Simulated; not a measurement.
# PBE-D3(BJ) against r2SCAN+rVV10: BN, uniaxial stress, 8 GPa compression along x

The parent structure is BN in the h-BN type structure (space group P6_3/mmc, No. 194; a = 2.506 Å, c = 6.615 Å; layered, stacked along the Cartesian z axis). Axes: x lies along a and z along c of the hexagonal cell.

(Cell as relaxed with PBE-D3(BJ).)

Levels (PAW): PBE-D3(BJ) (420 eV, no spin-orbit coupling); r2SCAN+rVV10 (500 eV, scalar-relativistic without spin-orbit coupling).

Each level relaxes its own structure.

```csv
base,PBE-D3(BJ),r2SCAN+rVV10
volume per atom,9.00 Å³,8.83 Å³
lattice parameter a,2.506 Å,2.501 Å
band gap,4.24 eV,4.74 eV
```

One thing is altered: uniaxial stress, 8 GPa compression along x, with the cell and atoms free to relax against it.

| quantity | PBE-D3(BJ) | r2SCAN+rVV10 |
|---|---|---|
| volume per atom | 8.93 Å³ | ___ |
| band gap | 4.21 eV | ___ |

Problem. Given the PBE-D3(BJ) results, estimate those of r2SCAN+rVV10.

Solution. 
- volume per atom, r2SCAN+rVV10: 8.77 Å³
- band gap, r2SCAN+rVV10: 4.71 eV

PBE-D3(BJ)'s volume per atom lies 0.152 Å³ above r2SCAN+rVV10's (1.7 %); PBE-D3(BJ)'s band gap lies 0.50 eV below r2SCAN+rVV10's. Neither level is exact; r2SCAN+rVV10 is the comparison here, not a measurement.

Load acts through the strain it causes; cell and atoms are relaxed under it. Stability under load was not tested beyond the relaxation.
